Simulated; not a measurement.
```xyz
18
Lattice="15.5000 0.0000 0.0000 0.0000 15.5000 0.0000 0.0000 0.0000 3.9897" Properties=species:S:1:pos:R:3 pbc="T T T"
Mg     5.6978     5.6978     0.0000
O      5.6303     5.6303     1.9948
O      5.5773     7.7500     0.0000
Mg     5.6151     7.7500     1.9948
Mg     5.6978     9.8022     0.0000
O      5.6303     9.8697     1.9948
O      7.7500     5.5773     0.0000
Mg     7.7500     5.6151     1.9948
Mg     7.7500     7.7500     0.0000
O      7.7500     7.7500     1.9948
O      7.7500     9.9227     0.0000
Mg     7.7500     9.8849     1.9948
Mg     9.8022     5.6978     0.0000
O      9.8697     5.6303     1.9948
O      9.9227     7.7500     0.0000
Mg     9.8849     7.7500     1.9948
Mg     9.8022     9.8022     0.0000
O      9.8697     9.8697     1.9948
```

Method: PBE (plane waves to 420 eV, PAW). Mesh 1×1×8. No spin polarisation. It repeats along c; a and b span vacuum. An idealised model, cut from the bulk lattice. Only distortions within the start's symmetry and period were free.

**Question.** Tabulate the two highest filled and two lowest empty levels along the axis, from the valence top.

**Answer.** 
| k (2π/c) | v2 (eV) | v1 (eV) | c1 (eV) | c2 (eV) |
|---|---|---|---|---|
| 0.000 | -0.23 | 0.00 | 3.40 | 4.16 |
| 0.042 | -0.22 | -0.01 | 3.43 | 4.18 |
| 0.083 | -0.20 | -0.04 | 3.51 | 4.22 |
| 0.125 | -0.17 | -0.09 | 3.65 | 4.29 |
| 0.167 | -0.15 | -0.15 | 3.81 | – |
| 0.208 | -0.14 | -0.14 | 4.01 | – |
| 0.250 | -0.14 | -0.14 | 4.24 | – |
| 0.292 | -0.15 | -0.15 | – | – |
| 0.333 | -0.18 | -0.18 | – | – |
| 0.375 | -0.18 | -0.17 | – | – |
| 0.417 | -0.16 | -0.16 | – | – |
| 0.458 | -0.15 | -0.14 | – | – |
| 0.500 | -0.14 | -0.14 | – | – |
A dash stands for levels within 1 eV of the vacuum level or above it.
